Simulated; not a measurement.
Functionals compared on the (111) surface of tetragonal HfO2 (a metastable polymorph) in its 1x1 cell (cut with top plane O, bottom plane O), outermost plane spacing 0.44 Å in the ideal cut (in the relaxation 2 Hf–O bonds broke), in the program (plane waves, PAW). The structure was relaxed with PBE; the other rows are single points on it, each with its references at the same level. Cutoff 420 eV (500 eV for r2SCAN). Ionisation potential less electron affinity is the bulk band gap; PBE's edges come from a band calculation, the others move with the bulk's levels on the slab's mesh.

Slab: 33 atoms, Hf11O22, 12.4 Å thick at the start; k 6x5x1, smearing 0.025 eV, dipole-corrected; all atoms relaxed; held to the start's symmetry, so lower structures may exist; no spin, no spin-orbit, no U. These notes are the PBE run's.

```
functional  surface energy (J/m²)  ionisation potential (eV)  electron affinity (eV)  gap of the slab on its k-mesh (eV)  highest filled level below the top vacuum level (eV)  rough cost of the single point
----------  ---------------------  -------------------------  ----------------------  ----------------------------------  ----------------------------------------------------  ------------------------------
PBE                          1.20                       6.88                    2.21                                4.18                                                  6.26                               –
LDA                          1.64                       7.25                    2.80                                4.12                                                  6.63   around 8 core-minutes (rough)
PBEsol                       1.41                       6.94                    2.38                                4.20                                                  6.31     very roughly 7 core-minutes
RPBE                         0.95                       6.72                    1.97                                4.19                                                  6.10     very roughly 7 core-minutes
r2SCAN                       1.52                       7.19                    1.98                                4.76                                                  6.56    very roughly 10 core-minutes
```

The program is a first-principles code.
